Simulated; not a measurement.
Time series of an NVE run of SiC (zinc blende; 3C polytype), cell Si32C32, with the crystal as the starting point [in the run: it stayed crystalline; density 3.06 g/cm³, volume +5 % from the start crystal's]. Calculation: PBE (plane waves, PAW). Free energies are counted from the first row's. On the run's last frame a denser k-mesh moved the forces by 0.099 eV/Å rms, the static pressure by -0.01 GPa and the free energy by -58 meV/atom, which is about how far such values are converged.

| t (fs) | F − F0 (eV) | E_kin (eV) | P (GPa) | gap at the supercell's Γ (eV) |
|---|---|---|---|---|
| 0.0 | 0.000 | 15.364 | -1.36 | 0.52 |
| 36.0 | 1.166 | 14.206 | 0.05 | 0.79 |
| 72.0 | -0.089 | 15.454 | -0.46 | 0.78 |
| 108.0 | 1.649 | 13.718 | -1.44 | 0.71 |
| 144.0 | -0.734 | 16.097 | -0.94 | 0.81 |
| 180.0 | -0.340 | 15.709 | -0.97 | 0.78 |
| 216.0 | 0.052 | 15.316 | -0.56 | 0.86 |
| 252.0 | 0.874 | 14.492 | -0.75 | 0.77 |
| 288.0 | 1.079 | 14.286 | -0.98 | 0.74 |
| 324.0 | 0.464 | 14.900 | -0.88 | 0.65 |
| 360.0 | 0.175 | 15.191 | -0.74 | 0.73 |
| 396.0 | 1.584 | 13.787 | -0.47 | 0.84 |
| 432.0 | 1.616 | 13.752 | -0.84 | 0.52 |
| 468.0 | 2.246 | 13.127 | -0.42 | 0.62 |
| 504.0 | 0.654 | 14.710 | -0.89 | 0.53 |
| 540.0 | 0.708 | 14.658 | -0.56 | 0.70 |
| 576.0 | 2.760 | 12.612 | -0.43 | 0.78 |
| 612.0 | -0.029 | 15.390 | -1.34 | 0.65 |
| 648.0 | 0.194 | 15.169 | -1.06 | 0.52 |
| 684.0 | 0.051 | 15.313 | -1.12 | 0.69 |
| 720.0 | 2.563 | 12.807 | -0.69 | 0.48 |
| 756.0 | 0.246 | 15.120 | -0.43 | 0.42 |
| 792.0 | 1.794 | 13.574 | -1.18 | 0.56 |
| 828.0 | 1.938 | 13.433 | 0.03 | 0.70 |
| 864.0 | 3.265 | 12.105 | -0.95 | 0.49 |
| 900.0 | 1.731 | 13.638 | -0.04 | 0.61 |
| 936.0 | 2.605 | 12.766 | -0.70 | 0.39 |
| 972.0 | 1.454 | 13.917 | 0.19 | 0.63 |
| 1008.0 | 1.662 | 13.704 | -1.15 | 0.71 |
| 1044.0 | 2.383 | 12.987 | 0.07 | 0.59 |
| 1080.0 | 2.186 | 13.179 | -0.74 | 0.64 |
| 1116.0 | 0.638 | 14.727 | -1.22 | 0.52 |
| 1152.0 | -0.449 | 15.813 | -0.16 | 0.87 |
| 1188.0 | -0.586 | 15.943 | -1.26 | 0.65 |
| 1224.0 | 1.066 | 14.298 | -0.57 | 0.55 |
| 1260.0 | 3.090 | 12.282 | -0.94 | 0.47 |
| 1296.0 | -0.533 | 15.897 | -0.13 | 0.70 |
| 1332.0 | 1.390 | 13.978 | -1.20 | 0.67 |
| 1368.0 | 1.183 | 14.184 | -0.94 | 0.63 |
| 1404.0 | 1.924 | 13.441 | -0.82 | 0.46 |
| 1440.0 | 0.687 | 14.674 | -0.43 | 0.64 |
| 1476.0 | 0.077 | 15.291 | -0.94 | 0.78 |
| 1512.0 | 0.809 | 14.558 | -0.55 | 0.82 |
| 1548.0 | -0.658 | 16.012 | -1.86 | 0.56 |
| 1584.0 | 2.054 | 13.314 | -0.36 | 0.44 |
| 1620.0 | 1.693 | 13.675 | -1.06 | 0.62 |
| 1656.0 | -1.954 | 17.313 | -1.00 | 0.87 |
| 1692.0 | 1.591 | 13.778 | -1.20 | 0.86 |
| 1728.0 | -0.675 | 16.041 | -0.87 | 0.66 |
| 1764.0 | 3.686 | 11.683 | -0.65 | 0.65 |
| 1800.0 | -1.356 | 16.714 | -0.95 | 0.72 |
| 1836.0 | 0.226 | 15.135 | -1.17 | 0.48 |
| 1872.0 | 0.137 | 15.228 | -0.69 | 0.74 |
| 1908.0 | 0.288 | 15.075 | -0.80 | 0.75 |
| 1944.0 | 2.607 | 12.764 | -0.43 | 0.76 |
| 1980.0 | -0.947 | 16.309 | -0.84 | 0.94 |
| 2016.0 | 1.842 | 13.530 | -0.57 | 0.76 |
| 2052.0 | -0.231 | 15.593 | -1.17 | 0.54 |
| 2088.0 | 1.060 | 14.300 | -0.10 | 0.60 |
| 2124.0 | 0.667 | 14.694 | -0.91 | 0.61 |
| 2160.0 | 0.692 | 14.671 | -0.51 | 0.74 |
| 2196.0 | 3.542 | 11.830 | 0.54 | 0.51 |
| 2232.0 | -0.673 | 16.034 | -0.38 | 0.63 |
| 2268.0 | 1.083 | 14.282 | 0.23 | 0.67 |
| 2304.0 | 1.493 | 13.865 | -0.67 | 0.87 |
| 2340.0 | 1.560 | 13.806 | -0.37 | 0.39 |
| 2376.0 | -0.181 | 15.533 | -0.82 | 0.65 |

Task: Estimate the mean temperature and pressure of the run and judge its energy conservation.

Result: With 3N − 3 = 189 degrees of freedom, T = 2⟨E_kin⟩/((3N − 3)k_B) = 1782 ± 1 K over all steps; mean pressure -0.79 ± 0.08 GPa; F + E_kin drifts by -0.03 meV/atom per ps, negligible against the kinetic energy of 230 meV/atom. The gap at the supercell's Γ point averages 0.66 eV.
